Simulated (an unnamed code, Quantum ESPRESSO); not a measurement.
A Quantum ESPRESSO input for a self-consistent single point of LaBr₂ (P6_3/mmc, 6 atoms in the cell) (DFT, PBEsol, plane waves, GBRV 1.5 ultrasoft (PBESOL) pseudopotentials):

```fortran
&CONTROL
    calculation = 'scf'
    prefix = 'pwscf'
    outdir = './tmp'
    pseudo_dir = './'
    tprnfor = .true.
    tstress = .true.
/
&SYSTEM
    ibrav = 4
    celldm(1) = 7.6474280913
    celldm(3) = 3.690373173545
    nat = 6
    ntyp = 2
    ecutwfc = 40
    ecutrho = 200
    occupations = 'fixed'
    nbnd = 27
/
&ELECTRONS
    conv_thr = 1e-10
    mixing_beta = 0.4
/
ATOMIC_SPECIES
La   138.9055  la_pbesol_v1.uspp.F.UPF
Br    79.9040  br_pbesol_v1.4.uspp.F.UPF
ATOMIC_POSITIONS {alat}
La    0.0000000000    0.0000000000    2.7677798802
La    0.0000000000    0.0000000000    0.9225932934
Br    0.0000000000    0.5773502692    0.4584919631
Br    0.5000000000    0.2886751346    3.2318812105
Br    0.5000000000    0.2886751346    2.3036785498
Br    0.0000000000    0.5773502692    1.3866946237
K_POINTS {automatic}
5 5 2  0 0 0
```

Problem. Write the same calculation as an input for the unnamed code.

Solution. This is the input that was run; spellings and numerical settings could be chosen otherwise.

Unnamed-code input:
```yaml
# LaBr2
crystal:
  lattice:
    - [4.046845, 0.000000, 0.000000]
    - [-2.023423, 3.504670, 0.000000]
    - [0.000000, 0.000000, 14.934367]
  atoms:
    - { symbol: La, position: [0.000000, 0.000000, 0.750000] }
    - { symbol: La, position: [0.000000, 0.000000, 0.250000] }
    - { symbol: Br, position: [0.333333, 0.666667, 0.124240] }
    - { symbol: Br, position: [0.666667, 0.333333, 0.875760] }
    - { symbol: Br, position: [0.666667, 0.333333, 0.624240] }
    - { symbol: Br, position: [0.333333, 0.666667, 0.375760] }
basis:
  ecutwfc: 420.0
kpoints:
  mp_grid:
    grid: [5, 5, 2]
hamiltonian:
  xc: pbesol
  pseudopotentials:
    paw: { folder: ./paw }
    kind: paw
scf:
  occupations:
    method: fixed
output:
  forces: true
  eigenvalues: true
  stress: true
```

Basis, cutoffs, solver keys and any potentials are the target program's own. This input uses DFT, PBEsol, plane waves, PAW files made with PBE.

Both inputs run without spin polarisation and fill the same number of bands at every k-point. In both runs the highest filled level lies above the lowest empty one (by about 0.4 eV), so fixed occupations don't give the ground state here. For physical results, use smearing and also try a spin-polarised run.

The starting cell comes from a database of computed structures (which also holds hypothetical and non-ambient phases and stackings), without a prior relaxation at this level. Its lattice was rescaled by a random factor within 2.5 % of one. For this run, on top of that: lattice scaled by 0.98.
